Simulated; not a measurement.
Starting structure for OH on the 1x1 (10-10) surface of wurtzite GaN (cut with top plane Ga + N), one in a 2x1 cell, started at the site 'top Ga #2'.

Host crystal: wurtzite GaN, with a band gap (PBE, scalar-relativistic without spin-orbit coupling).

```xyz
34
Lattice="6.4370 0.0000 0.0000 0.0000 5.2431 0.0000 0.0000 0.0000 28.5000" Properties=species:S:1:pos:R:3 pbc="T T T"
Ga     1.6092     5.3905     9.8846
Ga     4.8277     5.3905     9.8846
N      1.6092     1.9573     9.6229
N      4.8277     1.9573     9.6229
Ga     0.0000     2.5832    10.4285
Ga     3.2185     2.5832    10.4285
N      0.0000     4.5528    10.5107
N      3.2185     4.5528    10.5107
Ga     0.0000     5.2433    12.4420
Ga     3.2185     5.2433    12.4420
N      0.0000     1.9626    12.3899
N      3.2185     1.9626    12.3899
Ga     1.6092     2.5945    13.2937
Ga     4.8277     2.5945    13.2937
N      1.6092     4.5739    13.3201
N      4.8277     4.5739    13.3201
Ga     1.6092     5.2160    15.2063
Ga     4.8277     5.2160    15.2063
N      1.6092     1.9523    15.1799
N      4.8277     1.9523    15.1799
Ga     0.0000     2.6217    16.0580
Ga     3.2185     2.6217    16.0580
N      0.0000     4.5842    16.1101
N      3.2185     4.5842    16.1101
Ga     0.0000     5.2047    18.0715
Ga     3.2185     5.2047    18.0715
N      0.0000     1.9312    17.9893
N      3.2185     1.9312    17.9893
Ga     1.6092     2.7690    18.6154
Ga     4.8277     2.7690    18.6154
N      1.6092     4.5788    18.8771
N      4.8277     4.5788    18.8771
O      0.0000     5.2047    19.9770
H      0.5500     5.2047    20.7770
```

Level of theory: PBE (plane waves to 420 eV, PAW).

Set-up: 34 atoms, 9.3 Å thick at the start under the adsorbate (thin: gaps and levels are the slab's own); mesh 3x4x1; 0.01 eV smearing; dipole correction on; 16 atoms held, the rest relaxed; no symmetry held; spin-polarised, no spin-orbit, no U, no dispersion correction. Held atoms (counted from 1): 1, 2, 3, 4, 5, 6, 7, 8, 9, 10, 11, 12, 13, 14, 15, 16.

Q: Which atoms move most when this structure relaxes, how far, and what energy is gained?

A: the energy falls by 3.69 eV. The run ends with a moment of 1.0 μB a cell. At the end it is bonded to Ga. In PBE it is, or lies within 0.03 eV of, the lowest of the starts that converged. Moves over a fifth of the largest (Å, atoms counted from 1):

```
atom    Δx    Δy    Δz
----  ----  ----  ----
H34   1.12  2.74  0.53
O33   1.56  2.02  0.68
```

Path of the relaxation:

```csv
step,E − E_final (eV)
1,3.692
6,1.767
11,0.361
16,0.048
21,0.029
27,0.006
34,0.001
42,0.000
```
